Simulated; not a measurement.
**HgF2: energy against volume**

HgF2 (fluorite, Fm-3m, 14.160 Å³/atom and stress up to 0.01 GPa in the relaxed cell, cube axes along x, y and z) under an equal strain ε along all three axes. PBEsol in a plane-wave DFT program (PAW, default set), 420 eV, 10×10×10 Γ-centred mesh, Fermi-Dirac smearing 0.05 eV; ions are relaxed, or left where forces stay under 0.02 eV/Å, within the symmetry of each cell.

Here V stands for volume and E for E less E0.

| volume (Å³/atom) | E less E0 (meV/atom) | pressure (GPa) |
|---|---|---|
| 13.3270 | 17.59 | 7.17 |
| 13.5321 | 9.70 | 5.17 |
| 13.7392 | 4.24 | 3.31 |
| 13.9484 | 1.07 | 1.59 |
| 14.1597 | 0.00 | 0.01 |
| 14.3732 | 0.96 | -1.45 |
| 14.5888 | 3.91 | -2.80 |
| 14.8065 | 8.48 | -4.04 |
| 15.0264 | 14.84 | -5.18 |
| 15.4727 | ? | ? |

**Question.** Fit E against V with the third-order Birch-Murnaghan form, a cubic in V^(-2/3), and predict the withheld value at V = 15.4727.

**Answer.** With u = V^(-2/3) - 0.171, the rows have u = 0.006901, 0.005099, 0.003325, 0.001577, -0.000144, -0.001840, -0.003511, -0.005157, -0.006778. Least squares gives E = 0.021 + 107.18·u + 345735·u² + 1106454·u³. Residuals (row less fit): 0.000, -0.003, 0.000, 0.016, -0.013, -0.027, 0.051, -0.031, 0.006; standard error 0.031 (degrees of freedom: 5). Its minimum lies at u = -0.000155, so V0 = (0.170845)^(-3/2) = 14.16. There d²E/du² = 690400 and d³E/du³ = 6639000, so B0 = (4/9) × 14.16^(-7/3) × 690400 × 0.160218 = 101 GPa (the last factor turns the table's units into GPa), and B0' = 4 + (2/3) × 0.170845 × (6639000)/690400 = 5.1. B0' rests on the cubic coefficient alone and has a standard error of 0.2 from these residuals. At the withheld row, u = -0.009952, so E = 0.021 + 107.18 × (-0.009952) + 345735 × (-0.009952)² + 1106454 × (-0.009952)³ = 32.106 meV/atom. The calculation gives 32.17 meV/atom, 0.064 meV/atom above the prediction (0.2 % of the range of E in the table). The row lies outside the fitted rows, so this is an extrapolation. From the scatter of the fitted rows alone, a prediction at this place has a standard error of 0.125 meV/atom, so the miss is 0.5 times that.

The start is a measured cell from the literature; how it stands against other phases or cation orders wasn't checked. Spin-orbit coupling is left out, which can shift these values for the heavy elements here. Other structures, which can take over under pressure, weren't tried. The same form fitted to the pressure column gives B0' = 5.0; series where the two differ by over 0.4 aren't shown. Rows are the converged runs of the series near zero and its far end, less any whose ions stayed unrelaxed beside relaxed ones; series whose fitted rows scatter by over a few per cent of the range, as at a crossing or softening among them, aren't shown in this form.
